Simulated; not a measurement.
Consider a periodic stack without vacuum, LaB6 (1 1 0) on Si0.5Ge0.5, ordered in pairs of (001) planes (1 1 0) (film strained to the substrate, started from cuts of the bulks and a machine-learned relaxation): substrate slab Ge8Si8, film La4B20, surface cells [[0, -1], [1, -1]] and [[1, 0], [1, 1]], film strained by -4.7 and -4.6 %, outermost planes GeSi/GeSi and BLa/BLa as cut, which need not be the usual terminations and can put a slab off its formula. Its start:

```yaml
crystal:
  lattice:
    - [3.96328, 0.00000, 0.00344]
    - [3.96328, 5.60267, 0.01698]
    - [1.67547, 0.06710, 27.68303]
  atoms:
    - { symbol: Ge, position: [0.15509, 0.05639, 0.11271] }
    - { symbol: Ge, position: [0.47800, 0.81487, 0.03838] }
    - { symbol: Ge, position: [0.12575, 0.01648, 0.25803] }
    - { symbol: Ge, position: [0.40254, 0.77086, 0.18433] }
    - { symbol: Ge, position: [0.05983, 0.02138, 0.40026] }
    - { symbol: Ge, position: [0.36376, 0.74868, 0.32979] }
    - { symbol: Ge, position: [0.96175, 0.06720, 0.53778] }
    - { symbol: Ge, position: [0.27919, 0.77025, 0.47406] }
    - { symbol: Si, position: [0.21356, 0.56087, 0.04781] }
    - { symbol: Si, position: [0.40317, 0.30696, 0.11517] }
    - { symbol: Si, position: [0.15426, 0.51789, 0.18859] }
    - { symbol: Si, position: [0.37428, 0.26784, 0.25838] }
    - { symbol: Si, position: [0.11356, 0.49837, 0.33006] }
    - { symbol: Si, position: [0.30847, 0.27183, 0.40272] }
    - { symbol: Si, position: [0.02716, 0.52315, 0.47340] }
    - { symbol: Si, position: [0.21962, 0.31889, 0.54847] }
    - { symbol: La, position: [0.41858, 0.92295, 0.63222] }
    - { symbol: B, position: [0.10905, 0.42502, 0.62156] }
    - { symbol: B, position: [0.70361, 0.43718, 0.63490] }
    - { symbol: La, position: [0.84247, 0.42640, 0.73720] }
    - { symbol: B, position: [0.69430, 0.08740, 0.70486] }
    - { symbol: B, position: [0.54136, 0.27617, 0.65774] }
    - { symbol: B, position: [0.00920, 0.76964, 0.70443] }
    - { symbol: B, position: [0.22819, 0.58418, 0.65684] }
    - { symbol: B, position: [0.54103, 0.92736, 0.73695] }
    - { symbol: B, position: [0.13662, 0.92639, 0.73732] }
    - { symbol: La, position: [0.29308, 0.92318, 0.85148] }
    - { symbol: B, position: [0.15035, 0.58061, 0.81617] }
    - { symbol: B, position: [0.98327, 0.76805, 0.76964] }
    - { symbol: B, position: [0.46455, 0.26618, 0.81667] }
    - { symbol: B, position: [0.66987, 0.08193, 0.77005] }
    - { symbol: B, position: [0.99539, 0.42336, 0.84913] }
    - { symbol: B, position: [0.59059, 0.42324, 0.84921] }
    - { symbol: La, position: [0.77292, 0.41313, 0.95507] }
    - { symbol: B, position: [0.60724, 0.07839, 0.92977] }
    - { symbol: B, position: [0.43672, 0.26494, 0.88193] }
    - { symbol: B, position: [0.91822, 0.76863, 0.92804] }
    - { symbol: B, position: [0.12021, 0.58210, 0.88126] }
    - { symbol: B, position: [0.45494, 0.91801, 0.96232] }
    - { symbol: B, position: [0.05996, 0.92033, 0.95513] }
```

The start was prepared with a machine-learned potential, and the result is one local minimum, with the in-plane cell held and forces under 0.04 eV/Å; the film can end far from its bulk form.

The numbers are results of PBE (plane waves to 420 eV, PAW), not measurements. Spin–orbit coupling is left out; the runs are not spin-polarised; PBE gaps are too small against experiment. Its k-point mesh 8×5×1, Fermi–Dirac width 0.05 eV.

Predict the relaxed interface.

The interface area is 22.2 Å², the period is 27.33 Å and the gaps between the outermost planes at the two interfaces is 2.14 and 2.22 Å. The Ge–La contacts across the interfaces within 1.22 times the sum of covalent radii is 4, mean 3.35 Å and the La–Si contacts across the interfaces within 1.22 times the sum of covalent radii comes out as 4, mean 3.36 Å. The B–Ge contacts across the interfaces within 1.22 times the sum of covalent radii is 2, mean 2.43 Å and the B–Si contacts across the interfaces within 1.22 times the sum of covalent radii is 2, mean 2.33 Å. The estimate of the barrier is withheld, since the Fermi level falls at or inside a band of the host, which a slab this thin can't settle.
